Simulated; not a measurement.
Starting structure for a constructed model of the (111) surface of fcc Cu, (√3x√3)R30° layer of Br, one a cell, on the site that continues the host's stacking (bottom of the slab: a bare face, its two planes held).

```yaml
crystal:
  lattice:
    - [3.85020, 2.22291, 0.00000]
    - [-3.85020, 2.22291, 0.00000]
    - [0.00000, 0.00000, 29.00000]
  atoms:
    - { symbol: Cu, position: [0.00000, 0.66667, 0.28166] }
    - { symbol: Cu, position: [0.33333, 0.33333, 0.28166] }
    - { symbol: Cu, position: [0.66667, 0.00000, 0.28166] }
    - { symbol: Cu, position: [0.00000, 0.33333, 0.35393] }
    - { symbol: Cu, position: [0.33333, 0.00000, 0.35393] }
    - { symbol: Cu, position: [0.66667, 0.66667, 0.35393] }
    - { symbol: Cu, position: [0.00000, 0.00000, 0.42620] }
    - { symbol: Cu, position: [0.33333, 0.66667, 0.42620] }
    - { symbol: Cu, position: [0.66667, 0.33333, 0.42620] }
    - { symbol: Cu, position: [0.00000, 0.66667, 0.49846] }
    - { symbol: Cu, position: [0.33333, 0.33333, 0.49846] }
    - { symbol: Cu, position: [0.66667, 0.00000, 0.49846] }
    - { symbol: Cu, position: [0.00000, 0.33333, 0.57073] }
    - { symbol: Cu, position: [0.33333, 0.00000, 0.57073] }
    - { symbol: Cu, position: [0.66667, 0.66667, 0.57073] }
    - { symbol: Cu, position: [0.00000, 0.00000, 0.64300] }
    - { symbol: Cu, position: [0.33333, 0.66667, 0.64300] }
    - { symbol: Cu, position: [0.66667, 0.33333, 0.64300] }
    - { symbol: Br, position: [0.00000, 0.66667, 0.71834] }
```

The numbers are results of PBE (plane waves to 420 eV, PAW), not measurements.

Set-up: 19 atoms, 12.7 Å thick at the start with caps and adatoms (thin: gaps and levels are the slab's own); mesh 10x10x1; 0.1 eV smearing; dipole correction on; 6 atoms held, the rest relaxed; held to the start's symmetry, so lower structures may exist; no spin, no spin-orbit, no U. Held atoms (counted from 1): 1, 2, 3, 4, 5, 6.

Problem. Which atoms move most when this structure relaxes, how far, and what energy is gained?

Solution. the energy falls by 0.079 eV. It is one candidate, not shown to be the stable structure of the face. Moves over a fifth of the largest (Å, atoms counted from 1):

```csv
atom,Δx,Δy,Δz
Br19,0.00,0.00,-0.20
Cu16,-0.02,0.01,-0.04
Cu17,0.02,0.01,-0.04
Cu18,0.00,-0.02,-0.04
```

Path of the relaxation:

```csv
step,E − E_final (eV),largest force component (eV/Å)
1,0.079,0.824
2,0.008,0.134
3,0.001,0.056
4,0.000,0.015
```
